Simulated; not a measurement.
Data:

```xyz
2
Lattice="4.7698 0.0000 0.0000 0.0000 4.7698 0.0000 2.3849 -2.3849 3.2497" Properties=species:S:1:pos:R:3 pbc="T T T"
K      0.0000     0.0000     0.0000
Br     2.3849     2.3849     0.0000
```

No spin polarisation.

Method: PBEsol/PAW, no spin-orbit coupling. k-mesh 9×9×9 (Γ-centred); smearing 0.05 eV (Fermi–Dirac).

Task: Predict the gap character, electron mass and valence-band top at Γ.

Result: Gap character: direct at Γ
Electron mass: 0.40 mₑ out of plane, 0.37 mₑ in plane (at Γ)
Valence-band top at Γ (three highest levels, from the VBM): 0.00, -0.01, -0.01 eV

The cells carry an imposed strain or load. Masses are band curvatures over ±0.01 Å⁻¹ around the edge. No phonon test of stability was made. The cell was made from KBr in the rock salt structure (space group Fm-3m, No. 225) by this change: biaxial strain +3.00 %, plane normal [001], relaxed out of plane.
